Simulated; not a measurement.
**zincblende AlP (F-43m): a fit under biaxial stress in the (001) plane (tension)**

Cell and atoms relaxed with PBEsol to each stress σ (compression positive); gaps by PBE with spin-orbit coupling, rigid bands (plane waves, PAW). Unloaded cell: a = 3.868 Å, b = 3.868 Å, c = 3.868 Å, α = 60.00°, β = 60.00°, γ = 60.00°.

```json
[
 {"σ (GPa)": "0", "strain along [100] (%)": "0", "gap (eV)": "1.573"},
 {"σ (GPa)": "-1.40", "strain along [100] (%)": "1.16", "gap (eV)": "1.458"},
 {"σ (GPa)": "-4.20", "strain along [100] (%)": "3.75", "gap (eV)": "1.197"},
 {"σ (GPa)": "-5.60", "strain along [100] (%)": "5.22", "gap (eV)": "1.064"}
]
```

Q: Fit E_g = 1.573 eV + aσ + bσ² and ε = cσ + dσ² to the loaded rows by least squares.

A: a = 0.0819 eV/GPa, b = -0.00165 eV/GPa²; c = -0.786 %/GPa, d = 0.0260 %/GPa².

Q: One run was withheld, at σ = -2.80 GPa. Predict its gap and its strain along [100], then set them beside the run.

A: E_g = 1.573 + (0.0819)(-2.80) + (-0.00165)(-2.80)² = 1.331 eV and ε = (-0.786)(-2.80) + (0.0260)(-2.80)² = 2.40 %. The run gave 1.330 eV and 2.40 %, misses of 0.001 eV and 0.00 percentage points.

Gaps are resolved to about 0.01 eV; third decimals are kept for the arithmetic. Every relaxation keeps the zincblende phase (space group I-4m2 under this load), so a transition, a distortion that breaks the symmetry or fracture can't show.
